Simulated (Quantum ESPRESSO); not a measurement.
Troubleshooting Quantum ESPRESSO: a failed run on CdI₂ (P-3m1, 18 atoms in the cell). The aim is a self-consistent single point with DFT, LDA (PZ), plane waves, GBRV 1.5 ultrasoft (LDA) pseudopotentials.

Input:

```fortran
&CONTROL
    calculation = 'SCF-run',
    prefix = 'cdi2',
    outdir = './tmp',
    pseudo_dir = './',
    tprnfor = .true.,
    tstress = .true.,
/
&SYSTEM
    ibrav = 0,
    nat = 18,
    ntyp = 2,
    ecutwfc = 40,
    ecutrho = 200,
    occupations = 'fixed',
    nbnd = 86,
/
&ELECTRONS
    conv_thr = 1.0d-10,
    mixing_beta = 0.5,
/
ATOMIC_SPECIES
Cd   112.4140  cd_lda_v1.uspp.F.UPF
I    126.9045  i_lda_v1.uspp.F.UPF
CELL_PARAMETERS {angstrom}
   4.379015443     0.000000000     0.000000000
  -2.189507721     3.792338617     0.000000000
   0.000000000     0.000000000    44.277786000
ATOMIC_POSITIONS {crystal}
Cd    0.333333333    0.666666667    0.250000000
Cd    0.666666667    0.333333333    0.750000000
Cd    0.000000000    0.000000000    0.416700000
Cd    0.000000000    0.000000000    0.583300000
Cd    0.000000000    0.000000000    0.083400000
Cd    0.000000000    0.000000000    0.916600000
I     0.666666667    0.333333333    0.377100000
I     0.333333333    0.666666667    0.622900000
I     0.333333333    0.666666667    0.123100000
I     0.666666667    0.333333333    0.876900000
I     0.333333333    0.666666667    0.956400000
I     0.666666667    0.333333333    0.043600000
I     0.666666667    0.333333333    0.543700000
I     0.333333333    0.666666667    0.456300000
I     0.333333333    0.666666667    0.789700000
I     0.666666667    0.333333333    0.210300000
I     0.000000000    0.000000000    0.710400000
I     0.000000000    0.000000000    0.289600000
K_POINTS {automatic}
5 5 1  0 0 0
```

Output (repeated stretches shortened):

```
     This program is part of the open-source Quantum ESPRESSO suite
     for quantum simulation of materials; please cite

 %%%%%%%%%%%%%%%%%%%%%%%%%%%%%%%%%%%%%%%%%%%%%%%%%%%%%%%%%%%%%%%%%%%%%%%%%%%%%%
     Error in routine  control_checkin (1):
      calculation "SCF-run" not allowed
 %%%%%%%%%%%%%%%%%%%%%%%%%%%%%%%%%%%%%%%%%%%%%%%%%%%%%%%%%%%%%%%%%%%%%%%%%%%%%%

     stopping ...
```

Problem. Read the log: what does the program object to, and what is the fix?

Solution. The fault is a value that the program does not know. The key takes a closed list of words, and names differ between codes. To fix it, use one of the words that the key accepts. The program stopped before any SCF iteration.

An input that runs soundly differs in these lines (not the only fix; some lines may just follow from the change or write a value another way):
```diff
-    calculation = 'SCF-run',
+    calculation = 'scf',
```

With that input, the run converged in 12 iterations: free energy E − TS -19919.1688 eV; top of the valence band (on the code's own zero) 2.34 eV; gap on the k-point mesh 2.00 eV; pressure -3.88 GPa; largest force (vector length) 0.619 eV/Å (DFT, LDA (PZ), plane waves, GBRV 1.5 ultrasoft (LDA) pseudopotentials).

On the sound input: the starting cell comes from a database of computed structures (which also holds hypothetical and non-ambient phases and stackings), without a prior relaxation at this level. Its lattice was rescaled by a random factor within 2.5 % of one. Spin-orbit coupling is off. With a pressure of about -4 GPa the cell is away from its equilibrium volume at this level.
